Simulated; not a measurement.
The parent structure is Mg3Sb2 (space group P-3m1, No. 164; a = 4.5959 Å, c = 7.2716 Å). Axes: x lies along a and z along c of the hexagonal cell.

Perturbation: biaxial strain −3.83 %, plane normal [001], relaxed out of plane (Cartesian); in-plane vectors clamped, the third vector and the atoms free.

Levels (PAW): PBE (420 eV, no spin-orbit coupling); r2SCAN (500 eV, spin-orbit coupling left out); HSE06 (420 eV, no spin-orbit coupling); PBE+SOC (420 eV, with spin-orbit coupling).

At the geometry relaxed with PBE, these levels gave the following band gaps, in shuffled order: (a) 0.30 eV, (b) 0.09 eV, (c) 0.64 eV, (d) 0.73 eV.

**Question.** Match each gap to its level.

**Answer.** (a) PBE; (b) PBE+SOC; (c) r2SCAN; (d) HSE06.

Single points use the geometry relaxed with PBE. HSE06 gaps are upper bounds (no full band path). The spin-orbit shifts are approximate. Spin-orbit coupling, missing from the scalar runs, can matter with Sb. Stability against distortions was not tested. A zero or small gap of Mg3Sb2 can be the functional's error rather than a property of the material.
